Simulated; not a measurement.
## What pressure 7.5 GPa does to Ta2O5

Take Ta2O5 (space group Pmmn, No. 59; a = 3.838 Å, b = 12.993 Å, c = 3.869 Å; a cell from a computed database, its experimental status unchecked) as the base.

One thing is altered: cell and atoms relaxed at a pressure of 7.5 GPa.

All numbers come from PBEsol/PAW, no spin-orbit coupling. Settings: 7×2×7 k-points, 0.05 eV Fermi–Dirac smearing.

| quantity | base | changed | shift |
|---|---|---|---|
| volume per atom | 13.78 Å³ | 13.35 Å³ | -0.43 Å³ |
| density | 7.61 g/cm³ | 7.85 g/cm³ | +0.24 g/cm³ |
| shortest interatomic distance (a different Ta–O bond in each cell) | 3.554 bohr | 3.555 bohr | – |
| enthalpy H = E + PV relative to the base's energy | – | +0.63 eV/atom | – |
| band gap | 2.27 eV | 2.22 eV | -0.05 eV |
| gap character | indirect, R → Γ | indirect, R → Γ | – |
| smallest direct gap | 2.85 eV | 2.75 eV | -0.10 eV |
| mean gap deformation potential ΔEg/Δln V | – | +1.5 eV | – |
| width of the top valence band | 0.84 eV | 0.84 eV | +0.007 eV |

Final structure:

```
Ta2O5
1.0
    3.79684     0.00000     0.00000
    0.00000    12.86431     0.00000
    0.00000     0.00000     3.82693
Ta O
4 10
Direct
  0.00000   0.14622   0.00301
  0.00000   0.85378   0.00301
  0.50000   0.35378   0.99699
  0.50000   0.64622   0.99699
  0.50000   0.18479   0.00018
  0.50000   0.81521   0.00018
  0.00000   0.31521   0.99982
  0.00000   0.68479   0.99982
  0.00000   0.84933   0.50128
  0.00000   0.15067   0.50128
  0.50000   0.65067   0.49872
  0.50000   0.34933   0.49872
  0.50000   0.50000   0.99942
  0.00000   0.00000   0.00058
```

Spin-orbit coupling, missing from the scalar runs, can matter with Ta. Load acts through the strain it causes; cell and atoms are relaxed under it. The Ta atoms' offset along c falls from 0.021 to 0.003 of the cell length, so the compressed cell is nearly a more symmetric, C-centred structure; the small offset left may be a remainder of the relaxation. Stability against distortions was not tested. Competing high-pressure phases were not computed.
